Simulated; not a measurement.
Input:

Host crystal: anatase TiO2, with a band gap (PBE, scalar-relativistic without spin-orbit coupling).

End structure of Cu on the 1x1 (101) surface of anatase TiO2 (cut with top plane O), one in a 2x1 cell, started at the site 'over Ti at depth 0.9 Å':

```
CELL_PARAMETERS angstrom
      7.59752     0.00000     0.00000
      1.89938     5.20899     0.00000
      0.00000     0.00000    28.50000
ATOMIC_POSITIONS crystal
  O  0.14089 0.43645 0.33526
  O  0.64089 0.43645 0.33526
  Ti 0.06428 0.74287 0.36727
  Ti 0.56428 0.74287 0.36727
  O  0.28898 0.84409 0.35911
  O  0.78898 0.84409 0.35911
  O  0.46828 0.12690 0.38395
  O  0.96828 0.12690 0.38395
  Ti 0.19890 0.20438 0.38398
  Ti 0.69890 0.20438 0.38398
  O  0.11103 0.55589 0.41952
  O  0.61103 0.55589 0.41952
  O  0.21927 0.12291 0.45736
  O  0.71927 0.12291 0.45736
  Ti 0.13534 0.46000 0.48862
  Ti 0.63469 0.46069 0.48852
  O  0.36504 0.53863 0.49144
  O  0.86588 0.53758 0.49202
  O  0.04232 0.83039 0.50963
  O  0.54238 0.83053 0.50802
  Ti 0.27344 0.90696 0.50976
  Ti 0.77268 0.90750 0.50971
  O  0.19207 0.24489 0.54336
  O  0.68517 0.24745 0.54343
  O  0.30438 0.80960 0.58107
  O  0.78869 0.81586 0.58092
  Ti 0.21049 0.17049 0.61143
  Ti 0.70601 0.16871 0.61145
  O  0.44315 0.23343 0.61909
  O  0.93806 0.24395 0.61521
  O  0.12062 0.51813 0.63792
  O  0.61891 0.52556 0.64079
  Ti 0.34770 0.62215 0.63313
  Ti 0.84063 0.62185 0.63239
  O  0.25942 0.92603 0.66796
  O  0.78024 0.92429 0.66783
  Cu 0.01474 0.94520 0.68284
```

Set-up: 37 atoms, 9.4 Å thick at the start under the adsorbate (thin: gaps and levels are the slab's own); mesh 3x4x1; 0.01 eV smearing; dipole correction on; 14 atoms held, the rest relaxed; no symmetry held; spin-polarised, ending with about 0.4 μB a cell, a value that depends on the mesh; orders that need a larger cell were not tried, no spin-orbit, no U, no dispersion correction. The slab shows no gap over 0.04 eV on its mesh. At the end the Cu is bonded to 2 O, at 1.87 Å. In PBE it is, or lies within 0.03 eV of, the lowest of the starts that converged.

A negative adsorption energy means that the adsorbate is more stable on the surface than in its reference.

**Question.** What is the computed work function of the top face (PBE)?

**Answer.** 3.74 eV

**Question.** Predict the change of the step from the bottom to the top vacuum level, against the clean slab from PBE.

**Answer.** -1.08 eV

**Question.** Give the adsorption energy against an atom of fcc Cu at the level PBE.

**Answer.** 1.74 eV
